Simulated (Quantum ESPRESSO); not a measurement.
Quantum ESPRESSO is run on TaCo (Pm-3m, 2 atoms in the cell), and the run fails. The aim is a self-consistent single point with DFT, LDA (PZ), plane waves, GBRV 1.5 ultrasoft (LDA) pseudopotentials.

Cell that was meant: a = 3.0684 Å, b = 3.0684 Å, c = 3.0684 Å, α = 90.00°, β = 90.00°, γ = 90.00°.

Part of the input:

```fortran
/
ATOMIC_SPECIES
Ta   180.9479  ta_lda_v1.uspp.F.UPF
Co    58.9332  Co.pbe.UPF
ATOMIC_POSITIONS {angstrom}
Ta    0.0000000000    0.0000000000    0.0000000000
Co    1.5342000000    1.5342000000    1.5342000000
```

Output, abridged:

```
 %%%%%%%%%%%%%%%%%%%%%%%%%%%%%%%%%%%%%%%%%%%%%%%%%%%%%%%%%%%%%%%%%%%%%%%%%%%%%%
     Error in routine readpp (1):
     file ./Co.pbe.UPF not found
 %%%%%%%%%%%%%%%%%%%%%%%%%%%%%%%%%%%%%%%%%%%%%%%%%%%%%%%%%%%%%%%%%%%%%%%%%%%%%%

     stopping ...
```

Q: Read the log: what does the program object to, and what is the fix?

A: The fault is a potential or basis that cannot be found. The input names a file or set that is not where the program looks, or that does not exist under that name. Here it is Co.pbe.UPF, by its name a PBE potential, in a run meant to be LDA. To fix it, name the LDA potential for Co; placing a PBE file there would not give the intended calculation. The program stopped before any SCF iteration.

An input that runs soundly differs in these lines (not the only fix; some lines may just follow from the change or write a value another way):
```diff
-Co    58.9332  Co.pbe.UPF
+Co    58.9332  co_lda_v1.2.uspp.F.UPF
```

With that input, the run converged in 36 iterations: free energy E − TS -5990.2112 eV; Fermi level (on the code's own zero) 18.74 eV; pressure -16.99 GPa; size of the cell's spin moment 0.00 μB (DFT, LDA (PZ), plane waves, GBRV 1.5 ultrasoft (LDA) pseudopotentials).

On the sound input: the starting cell comes from a database of computed structures (which also holds hypothetical and non-ambient phases and stackings), without a prior relaxation at this level. The starting moments vanished: the run ended non-magnetic, which need not be the lowest state. With a pressure of about -17 GPa the cell is away from its equilibrium volume at this level.
